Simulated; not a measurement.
Output of an unnamed-code run (abridged):

```
WARN dft: RAYON_NUM_THREADS=1 ignored (pool sized by the plan → 1); use --threads N
Pseudopotentials: kind: paw
Pseudopotential: Cs, paw, valence charge 9
Pseudopotential: Cl, paw, valence charge 7
Pseudopotential: Mn, paw, valence charge 15
Crystal: 15 atoms, lattice volume = 419.080 Å³
Basis set: ecut = 420 eV, 8173 PW (Γ)
Bands: 89, of which v1, the nominal top of the filled ones, is band 68 counted from 1 (67 counted from 0)
Symmetry: 12 space group operations
Space group: R-3m (ITA 166), of the structure as read, at distance tolerance 7.5e-5 Å
Magnetic group: BNS 166.97 (UNI 1327), of the structure as read, at distance tolerance 7.5e-5 Å
k-points: 6 of 27
PAW frozen core: Cs, regenerated for the run's functional, and the local potential with it
PAW frozen core: Cl, regenerated for the run's functional, and the local potential with it
PAW frozen core: Mn, regenerated for the run's functional, and the local potential with it
Initial density: superposition of atomic densities (chi_scale 0.1, normalization cell, long waves kept (reshape's long-wave potential 0.02 eV rms))
Starting moments: Σ|m| = 12 μB on 3 of 15 sites
Initial wavefunctions: pseudopotential atomic-orbital guess
Eigensolver: davidson
Functional: x = slater, c = lda
SCF iter   1: F=—  HF=-37462.782439 eV  |F-HF|=—  |Δ(HF+E_count)|=         —  Δρ=6.87e-2 (↑6.87e-2 ↓3.92e-2)  dr2=5.77e1  dr2_m=1.49e0  M=14.027 μB ∫|m|=14.028 μB  β_m=0.30  ethr=3.10e-3  ⟨swp⟩=8.2  Hψ=4553  notcnv=0  defer=9
Mixer restart at iter 1: flushing history
all-band conjugate gradients solve this SCF's bands
preconditioner: auto → Kerker (q_TF=auto, 2.259 Å⁻¹)
spin=Collinear: Kerker preconditioning applied to the charge; magnetization (m = ρ↑ − ρ↓) channel mixes plain (no charge-response kernel on spin).
SCF iter   2: F=—  HF=-37458.480229 eV  |F-HF|=—  |Δ(HF+E_count)|=    4.30e0  Δρ=3.47e-2 (↑3.47e-2 ↓1.62e-2)  dr2=1.05e1  dr2_m=1.56e0  M=14.963 μB ∫|m|=14.963 μB  β_m=0.39  ethr=3.10e-3  ⟨swp⟩=3.2  Hψ=2298  notcnv=0  defer=130
   [... lines left out ...]
SCF iter   9: F=—  HF=-37455.463428 eV  |F-HF|=—  |Δ(HF+E_count)|=   5.87e-5  Δρ=5.98e-5 (↑5.98e-5 ↓3.35e-5)  dr2=3.69e-5  dr2_m=1.27e-6  M=15.000 μB ∫|m|=15.002 μB  β_m=0.85  ethr=2.58e-7  ⟨swp⟩=2.9  Hψ=1805  notcnv=0  defer=123
SCF iter  10: F=—  HF=-37455.463417 eV  |F-HF|=—  |Δ(HF+E_count)|=   1.06e-5  Δρ=2.89e-5 (↑2.89e-5 ↓1.63e-5)  dr2=6.62e-6  dr2_m=2.25e-7  M=15.000 μB ∫|m|=15.002 μB  β_m=0.73  ethr=2.73e-8  ⟨swp⟩=2.0  Hψ=1786  notcnv=0  defer=123
SCF iter  11: F=—  HF=-37455.463416 eV  |F-HF|=—  |Δ(HF+E_count)|=   1.25e-6  Δρ=3.43e-6 (↑3.43e-6 ↓2.71e-6)  dr2=1.83e-7  dr2_m=1.26e-8  M=15.000 μB ∫|m|=15.002 μB  β_m=0.77  ethr=4.90e-9  ⟨swp⟩=2.0  Hψ=1698  notcnv=0  defer=123
SCF iter  12: F=-37455.463416 eV  HF=-37455.463416 eV  |F-HF|=1.32e-8  |Δ(HF+E_count)|=   7.63e-9  Δρ=1.08e-6 (↑1.08e-6 ↓8.66e-7)  dr2=3.96e-8  dr2_m=2.20e-10  M=15.000 μB ∫|m|=15.002 μB  ethr=7.41e-11  ⟨swp⟩=12.4  Hψ=6028  notcnv=0
SCF 1 converged in 12 iterations: F = -37455.463416 eV  dr2 = 3.96e-8
WARN: an SCF from ferrimagnetic starting moments (0.00, 0.00, 0.00, 0.00, 0.00, 0.00, 0.00, 0.00, 0.00, -4.47, 4.47, 4.47, 0.00, 0.00, 0.00 Bohr magnetons, …
SCF converged after 12 iterations
Magnetization: 14.9999 μB (74.9999 up, 60.0001 down)
Absolute magnetization: 15.0016 μB (∫|ρ↑−ρ↓|, with the PAW one-centre terms)
Spin contamination: 0.0153 ħ² per cell (⟨S²⟩ above its minimum at these occupations)
Per-site moments (μB) at R_I (Å): [(0.003230805968351211, 1.5058056328109102), (0.0032308059683522085, 1.5058056328109104), (0.09029069376175795, 1.0478586281550415), (0.0902906937617586, 1.0478586281550417), (0.09029069376175813, [...]
Free energy (F): -37455.463416 eV
Harris-Foulkes:  -37455.463416 eV  (|F-HF|=1.32e-8)
Internal energy: -37455.463354 eV  (E = F + TS)
E sigma→0 (E₀):  -37455.463385 eV
Entropy (-TS):   -0.000062 eV (-0.004 meV/atom)
Fermi energy:    5.193742 eV
--- Per-component energies (eV) ---
  E_band       = -1421.405028
  E_kinetic    = 2769.892099
  E_local      = -13299.660904  (includes V_loc(G=0)·N_el)
  E_nonlocal   = 1142.518117
  E_hartree    = 5420.622239
  E_xc         = -1798.265781
  E_vxc        = -1893.156974  (∫ρ·V_xc dr)
  E_paw        = -24084.956553  (= ΣΔE_a)
  E_vpaw       = -982.235146  (= ΣTr[D̂ρ^β])
  E_aug_tail   = 0.000852  (compensation charges beyond the density's cutoff)
  E_ewald      = -7609.291376
  E_core_change = 3.677954  (= ΣΔE_core)
  E_smearing   = -0.000062  (= −TS)
  E_closure    = 0.000000  (closes the sum)
  Σ components = -37455.463416   (vs F -37455.463416, Δ=0.00e0)
   [... lines left out ...]
  max |Σ_I F_I| component: 2.78e-17 eV/Å
--- Stress (GPa, compression-positive) ---
       -3.075562       0.000000      -0.000000
        0.000000      -3.075562      -0.000000
       -0.000000      -0.000000      -3.306060
  P = ⅓ Tr σ = -3.1524 GPa (-31.524 kbar)
  The stress holds the Pulay correction. Without it, at fixed plane waves, as pw.x and ABINIT print it: P = -3.1594 GPa
--- Band table (eV; the first three rows and the last of 12) ---
  k-point 0 ↑: bands = ["-75.8426", "-75.8426", "-75.6652", "-44.9544", "-44.9540", "-44.9467", "-44.9467", "-44.9466", "-44.9466", "-44.7758", "-44.7726", "-44.7726", "-16.0844", "-16.0666", "-16.0655", "-10.6235", "-10.2642", "-10.2477", [...]
  k-point 1 ↑: bands = ["-75.8426", "-75.8426", "-75.6652", "-44.9545", "-44.9539", "-44.9467", "-44.9467", "-44.9466", "-44.9466", "-44.7758", "-44.7726", "-44.7726", "-16.0787", "-16.0690", "-16.0663", "-10.5714", "-10.3013", "-10.2061", [...]
  k-point 2 ↑: bands = ["-75.8426", "-75.8426", "-75.6652", "-44.9545", "-44.9539", "-44.9467", "-44.9467", "-44.9466", "-44.9466", "-44.7758", "-44.7726", "-44.7726", "-16.0779", "-16.0702", "-16.0658", "-10.5479", "-10.3707", "-10.1492", [...]
  k-point 5 ↓: bands = ["-71.1964", "-71.1964", "-71.0316", "-40.4339", "-40.4328", "-40.4213", "-40.4213", "-40.4212", "-40.4212", "-40.2706", "-40.2591", "-40.2591", "-16.0746", "-16.0695", "-16.0631", "-10.3541", "-10.2949", "-10.0241", [...]
```

The structure:

```xyz
15
Lattice="3.6450 2.1044 9.1057 -3.6450 2.1044 9.1057 0.0000 -4.2089 9.1057" Properties=species:S:1:pos:R:3 pbc="T T T"
Cs     0.0000     0.0000     5.9688
Cs     0.0000     0.0000    21.3482
Cl     1.7234    -0.9950    15.2374
Cl     0.0000     1.9900    15.2374
Cl    -1.7234    -0.9950    15.2374
Cl    -1.7234     0.9950    12.0796
Cl     1.7234     0.9950    12.0796
Cl     0.0000    -1.9900    12.0796
Cs     0.0000     0.0000     0.0000
Mn     0.0000     0.0000    10.4788
Mn     0.0000     0.0000    16.8382
Mn     0.0000     0.0000    13.6585
Cl     0.0000     2.1044     9.1057
Cl    -1.8225    -1.0522     9.1057
Cl     1.8225    -1.0522     9.1057
```
Moments meant for the start (each program seeds them in its own way; μB, in the order of the atoms Cs Cs Cl Cl Cl Cl Cl Cl Cs Mn Mn Mn Cl Cl Cl): 0.0 0.0 0.0 0.0 0.0 0.0 0.0 0.0 0.0 4.0 4.0 4.0 0.0 0.0 0.0.

Task: Write an input that gives this output.

Result: Other spellings and defaults could give the same log, and not every line can be read from it. The input that was run (DFT, LDA (PW92), plane waves, default PAW files made with PBE):

Unnamed-code input:
```yaml
crystal:
  lattice:
    - [3.64500000, 2.10444200, 9.10566700]
    - [-3.64500000, 2.10444200, 9.10566700]
    - [0.00000000, -4.20888300, 9.10566700]
  atoms:
    - { symbol: Cs, position: [0.21850000, 0.21850000, 0.21850000] }
    - { symbol: Cs, position: [0.78150000, 0.78150000, 0.78150000] }
    - { symbol: Cl, position: [0.71540000, 0.24260000, 0.71540000] }
    - { symbol: Cl, position: [0.71540000, 0.71540000, 0.24260000] }
    - { symbol: Cl, position: [0.24260000, 0.71540000, 0.71540000] }
    - { symbol: Cl, position: [0.28460000, 0.75740000, 0.28460000] }
    - { symbol: Cl, position: [0.75740000, 0.28460000, 0.28460000] }
    - { symbol: Cl, position: [0.28460000, 0.28460000, 0.75740000] }
    - { symbol: Cs, position: [0.00000000, 0.00000000, 0.00000000] }
    - { symbol: Mn, position: [0.38360000, 0.38360000, 0.38360000], spin: 4.0 }
    - { symbol: Mn, position: [0.61640000, 0.61640000, 0.61640000], spin: 4.0 }
    - { symbol: Mn, position: [0.50000000, 0.50000000, 0.50000000], spin: 4.0 }
    - { symbol: Cl, position: [0.50000000, 0.50000000, 0.00000000] }
    - { symbol: Cl, position: [0.00000000, 0.50000000, 0.50000000] }
    - { symbol: Cl, position: [0.50000000, 0.00000000, 0.50000000] }
basis:
  ecutwfc: 420.0
kpoints:
  mp_grid:
    grid: [3, 3, 3]
hamiltonian:
  xc: lda
  pseudopotentials:
    kind: paw
magnetization:
  spin_polarized: true
scf:
  occupations:
    method: gaussian
    width: 0.2
output:
  forces: true
  eigenvalues: true
  stress: true
```

The starting cell comes from a database of published, mostly measured structures (it also holds non-ambient and calculated ones), without a prior relaxation at this level. The magnetic order is the one reached from the typed start; others were not searched systematically. The program warned that, by what it read of turns of the moments, another magnetic order lies lower. With a pressure of about -3 GPa the cell is away from its equilibrium volume at this level. The unnamed code's pressure includes its estimate of the finite-basis (Pulay) stress.

The unnamed code is a first-principles code.
